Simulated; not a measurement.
Os on the Mo site in monolayer 1H MoS2

The numbers are results of PBE, PAW (plane waves to 420 eV), not measurements. A supercell of 48 sites (4×4×1 repeats of a cell of 3 atoms) was used; the energies come from a 3×3×1 Γ-centred sampling of its zone. Site at the start: the Mo site. Spin–orbit coupling is left out. Each state is the lowest found from its start.

```json
[
 {"charge": "0", "moment (μB)": "not spin-polarised", "point group": "C2v", "largest move off a lattice site (Å)": "0.29", "above the lowest spin state (eV)": "0.00"},
 {"charge": "0", "moment (μB)": "0.0", "point group": "C2v", "largest move off a lattice site (Å)": "0.29", "above the lowest spin state (eV)": "0.00"}
]
```

Point groups are those of the whole cell at tolerances of 0.03 and 0.1 Å ("near" where only the looser one holds); none is given for unsettled states.

Starting moments that weren't kept: charge 0 began with 2 μB and ended with 0.0.

All states together cost about 4 core-hours (a rough figure).
